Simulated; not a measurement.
## YN (model structure, started from the HgO type, Fm-3m, No. 225, 6 atoms in the cell)

Computed with r²SCAN+rVV10 (PAW).

Settings: plane-wave cutoff 560 eV, 12×12×4 k mesh (along the axes of the cell as run), Fermi–Dirac smearing 0.01 eV, scalar-relativistic PAW data made under PBE.

Cell (relaxed at this level):

```
YN
1.0
    3.45371     0.00000     0.00000
   -1.72686     2.99100     0.00000
    0.00000     0.00000     8.45973
Y N
3 3
Direct
  0.33333   0.33333   0.50000
  0.66667   0.00000   0.83333
  0.00000   0.66667   0.16667
  0.33334   0.33334   0.00000
  0.66666   0.00000   0.33333
  0.00000   0.66666   0.66667
```

| Item | Value |
|---|---|
| band gap | 0.54 eV |
| smallest direct gap on the k points sampled | 0.94 eV |
| Γ–Γ gap | 3.55 eV |

Spin–orbit coupling is not included.

The computed numbers hold no vibrational or temperature effects.

Cost on a shared machine: very roughly 22 core-seconds.

A model structure was made by putting elements into a prototype or built by hand; here it ended with the formula and space group of a phase in our tables.
